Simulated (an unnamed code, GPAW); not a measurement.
An unnamed-code input for a self-consistent single point of BiIO (P4/nmm, 6 atoms in the cell) (DFT, PBEsol, plane waves, PAW files made with PBE):

Unnamed-code input:
```yaml
crystal:
  lattice:
    - [3.996329, 0.000000, 0.000000]
    - [0.000000, 3.996329, 0.000000]
    - [0.000000, 0.000000, 9.585918]
  atoms:
    - { symbol: Bi, position_ang: [0.000000, 1.998164, 8.371286] }
    - { symbol: Bi, position_ang: [1.998164, 0.000000, 1.214632] }
    - { symbol: I, position_ang: [1.998164, 0.000000, 6.523121] }
    - { symbol: I, position_ang: [0.000000, 1.998164, 3.062797] }
    - { symbol: O, position_ang: [0.000000, 0.000000, 0.000000] }
    - { symbol: O, position_ang: [1.998164, 1.998164, 0.000000] }
kpoints:
  mp_grid: { grid: [5, 5, 3] }
hamiltonian:
  xc: pbesol
  pseudopotentials: { paw: { folder: ./paw }, kind: paw }
scf:
  occupations: { method: fixed }
output:
  forces: true
  eigenvalues: true
  stress: true
```

Task: Give the GPAW input for the same structure, mesh, smearing and functional.

Result: This is the input that was run; spellings and numerical settings could be chosen otherwise.

```python
from ase import Atoms
from ase.units import GPa
from gpaw import GPAW, PW

atoms = Atoms(['Bi', 'Bi', 'I', 'I', 'O', 'O'],
              cell=[[3.996329, 0.000000, 0.000000],
                    [0.000000, 3.996329, 0.000000],
                    [0.000000, 0.000000, 9.585918]],
              positions=[[0.000000, 1.998164, 8.371286],
                         [1.998164, 0.000000, 1.214632],
                         [1.998164, 0.000000, 6.523121],
                         [0.000000, 1.998164, 3.062797],
                         [0.000000, 0.000000, 0.000000],
                         [1.998164, 1.998164, 0.000000]],
              pbc=True)

calc = GPAW(mode=PW(950),
            xc='PBEsol',
            kpts=(5, 5, 3),
            occupations={'name': 'fixed-uniform'},
            nbands=-6,
            convergence={'forces': 0.001, 'bands': -4},
            symmetry={'symmorphic': False, 'tolerance': 0.0005},
            maxiter=100)

atoms.calc = calc

energy = atoms.get_potential_energy()
print('Energy (eV):', round(energy, 6))
forces = atoms.get_forces()
print('Forces (eV/Ang):')
print(forces.round(5))
stress = atoms.get_stress()
print('Stress (GPa, Voigt):', (stress / GPa).round(4))
```

Basis settings and potentials, where a program has them, do not carry over. This input uses DFT PBEsol, plane waves, GPAW PAW datasets PBEsol (made by gpaw-setup).

The starting cell comes from a database of computed structures (which also holds hypothetical and non-ambient phases and stackings), without a prior relaxation at this level. Its lattice was rescaled by a random factor within 2.5 % of one. For this run, on top of that: lattice scaled by 0.98.
